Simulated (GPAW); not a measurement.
GPAW run on C (P-1, 2 atoms in the cell): self-consistent single point.

Computed with PBE, GPAW PAW datasets PBE (gpaw-data 1.0.1) (plane waves; GPAW).

```
C
1.0
    2.18163     0.00000     0.00000
   -1.09082     1.88935     0.00000
    0.00000     0.00000     3.54209
C
2
Direct
  0.30803   0.63514   0.24424
  0.69197   0.36486   0.75575
```

Reference input (self-consistent single point, DFT PBE, plane waves, GPAW PAW datasets PBE (gpaw-data 1.0.1)): mode = pw; ecut = 900 eV; xc = PBE; kpts = 10 10 6; mesh shift (steps) = 0 0 0; occupations.name = fermi-dirac; occupations.width = 0.1 eV; nbands = -10; symmetry.symmorphic = false; symmetry.tolerance = 0.0005; maxiter = 100. This run's input differs from it in these lines:

```diff
@@ -14,4 +14,4 @@
             xc='PBE',
-            kpts={'size': (10, 10, 6), 'gamma': True},
-            occupations=FermiDirac(0.1),
+            kpts={'size': (16, 16, 9), 'gamma': True},
+            occupations=FermiDirac(0.3),
             nbands=-10,
```

Output (repeated stretches shortened):

```
     iter     time        total  log10-change:
                         energy   eigst   dens
iter:   1 --:--:--    -9.503372
iter:   2 --:--:--    -9.504038   -2.81  -1.62
iter:   3 --:--:--    -9.502543c  -3.24  -1.65
iter:   4 --:--:--    -9.503050c  -4.29  -2.21
iter:   5 --:--:--    -9.502902c  -4.93  -2.44
iter:   6 --:--:--    -9.502936c  -6.06  -2.85
iter:   7 --:--:--    -9.502929c  -5.41  -2.94
iter:   8 --:--:--    -9.502935c  -6.60  -3.75
iter:   9 --:--:--    -9.502934c  -8.03c -4.09c
Converged after 9 iterations.

Dipole moment: (0.000000, -0.000000, -0.000000) |e|*Ang

Energy contributions relative to reference atoms: (reference = -2055.256231)

Kinetic:         +5.708849
Potential:       -5.433060
External:        +0.000000
XC:              -9.721248
Entropy (-ST):   -0.211520
Local:           +0.048285
SIC:             +0.000000
--------------------------
Free energy:     -9.608694
Extrapolated:    -9.502934

Showing only first 2 kpts
 Kpt  Band  Eigenvalues  Occupancy
  0     2      0.83367    2.00000
  0     3     15.28186    0.00000
  0     4     15.91376    0.00000
  0     5     16.93668    0.00000

  1     2      2.68554    2.00000
  1     3     15.34390    0.00000
  1     4     15.94541    0.00000
  1     5     16.91078    0.00000

Fermi level: 9.30128

No gap
No difference between direct/indirect transitions
Energy (eV): -9.502934

Forces in eV/Ang:
  0 C    -0.31670   -0.48207   -0.29849
  1 C     0.31670    0.48207    0.29849

Stress tensor:
     0.054695     0.003926     0.001522
     0.003926     0.038411     0.003019
     0.001522     0.003019     0.034852
Stress (GPa, Voigt): [8.7632 6.1542 5.584  0.4837 0.2439 0.6289]
```

The run converged in 9 iterations. GPAW prints stress with tension positive. Against the reference run the free energy falls by 40.5 meV/atom and the largest force goes from 0.715 to 0.649 eV/Å.

At such cutoffs GPAW's stress carries a finite-basis (Pulay) error, which enters relaxed cells too; its log prints stress with tension positive.

The starting cell was generated: these elements placed on a structure prototype, without a prior relaxation; it need not be a known phase or ordering of this composition. Its atoms were displaced at random from the sites of space group no. 194.

Cost on one core of a shared machine: roughly 5 min.
